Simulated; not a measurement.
Given:

```
CELL_PARAMETERS angstrom
      0.13711     2.38427     2.38427
      2.38427     0.13711     2.38427
      2.38427     2.38427     0.13711
ATOMIC_POSITIONS crystal
  B  0.00107 0.00107 0.00107
  P  0.24893 0.24893 0.24893
```

The numbers are results of PBE with spin-orbit coupling, rigid bands (plane waves, PAW), not measurements. Condition of this run: uniaxial stress along [111] of -28 GPa (compression positive) (the target of the relaxation). Cell: cell and atoms relaxed with PBEsol, then loaded as said.

### Question
What conductivity effective mass (n e² τ/σ_xx) do dilute electrons have at 300 K, with x along a cubic axis?

### Answer
0.36 mₑ. This is not the mass in every direction: under this stress electrons are lighter along [111] than across it.

### Question
Predict the hole conductivity mass (n e² τ/σ_xx) at 300 K along the same axis.

### Answer
0.40 mₑ. Holes are heavier along [111] than across it.

### Question
And the band gap?

### Answer
0.85 eV at this level; semilocal functionals usually fall short of the measured gap.

Rigid bands, one relaxation time for all states, no polarons. Geometry: cell and atoms relaxed with PBEsol.
